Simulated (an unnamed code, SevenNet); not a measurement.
# TaN (P-6m2, No. 187, 2 atoms in the cell; start COD 1538016; the formula has other measured phases): properties by level of theory

```tsv
level (code)	lattice constant a (Å)	c axis length (Å)
SevenNet-l3i5	2.954	2.901
LDA (unnamed code)	2.907	?
PBE (unnamed code)	2.950	2.898
PBEsol (unnamed code)	2.924	2.870
r²SCAN (unnamed code)	?	2.885
```

Task: Complete the blanks.

Result: 
- LDA (unnamed code), c axis length (Å): 2.851
- r²SCAN (unnamed code), lattice constant a (Å): 2.936

Caveats: the relaxation could not lower the start's symmetry, so the cell can be a saddle point above a distorted one (SevenNet-l3i5, LDA, PBE, PBEsol, r²SCAN). The unnamed code's density-functional and Hartree–Fock values are scalar-relativistic unless marked +SOC, with PAW data made under PBE.
